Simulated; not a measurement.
A (0001) superlattice of 6 layers of MgO and 6 of ZnO (both in the wurtzite type), in-plane lattice that of GaN strained by -1 %; the cell holds Mg6O12Zn6 (MgO held in this type, which need not be the stable form). The layers are 16.0 Å (MgO) and 16.3 Å (ZnO) thick, and the averaged potential energy of an electron has a slope of +2.6 MV/cm × e in MgO.

All values below come from PBE (plane waves to 420 eV, PAW). Spin–orbit coupling is left out. Its k-point mesh 9×9×1, Fermi–Dirac width 0.01 eV.

Task: What slope does periodicity ask of ZnO, and what drop builds up across MgO?

Result: The potential must return over a period, so the slope in ZnO is −(+2.6) × 16.0 / 16.3 = -2.5 MV/cm × e if the steps at the two interfaces cancel; the supercell shows -2.3. The drop across MgO is 0.41 eV.
